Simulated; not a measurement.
# AgCl: pressure series

Base system: AgCl in the rock salt structure (space group Fm-3m, No. 225).

```yaml
crystal:
  lattice:
    - [0.00000, 2.77252, 2.77252]
    - [2.77252, 0.00000, 2.77252]
    - [2.77252, 2.77252, 0.00000]
  atoms:
    - { symbol: Cl, position: [0.00000, 0.00000, 0.00000] }
    - { symbol: Ag, position: [0.50000, 0.50000, 0.50000] }
```

Cell and atoms are relaxed at each pressure.

Level of theory: r2SCAN, spin-orbit coupling left out.

| P (GPa) | V (Å³/atom) |
|---|---|
| -2.00 | 22.279 |
| -1.00 | 21.762 |
| 1.79 | 20.628 |
| 4.19 | 19.884 |
| 9.00 | 18.750 |
| 18.00 | 17.305 |
| 30.00 | 16.027 |
| 45.00 | 14.925 |
| 59.98 | 14.116 |

Q: Fit a third-order Birch–Murnaghan equation of state.

A: Least squares on P(V) = (3B₀/2)[(V₀/V)^(7/3) − (V₀/V)^(5/3)]·[1 + (3/4)(B₀′ − 4)((V₀/V)^(2/3) − 1)] gives V₀ = 21.31 Å³/atom, B₀ = 51 GPa and B₀′ = 5.1.

Load acts through the strain it causes; cell and atoms are relaxed under it. Stability against distortions was not tested. Competing high-pressure phases were not computed.
